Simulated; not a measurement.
Start from CdI2 in the CdI2 type structure (space group P-3m1, No. 164; a = 4.247 Å, c = 6.896 Å; layered, stacked along the Cartesian z axis).

Modification: Mg takes the place of Cd on all its sites, then cell and atoms are relaxed.

Levels (PAW): r2SCAN+rVV10 (500 eV, without spin-orbit coupling); HSE06+SOC (420 eV, noncollinear with spin-orbit coupling).

The geometry is relaxed with r2SCAN+rVV10.

| Property | Value |
|---|---|
| r2SCAN+rVV10 band gap | 4.09 eV |
| r2SCAN+rVV10 valence-band top at Γ | 0.00, -0.08, -0.08 eV |

Q: What does HSE06+SOC give at this geometry for the band gap and valence-band top at Γ?

A: The band gap grows by 0.02 eV to 4.11 eV; the valence-band top at Γ (three highest Kramers pairs, from the VBM) changes from 0.00, -0.08, -0.08 eV to 0.00, -0.05, -0.48 eV.

Single points use the geometry relaxed with r2SCAN+rVV10. HSE06 was sampled on its mesh, a few special points and the semilocal edge points, so its gap is an upper bound. Differences between runs with and without spin-orbit coupling are approximate. With I present, leaving out spin-orbit coupling can change the band edges. Stability against distortions was not tested.
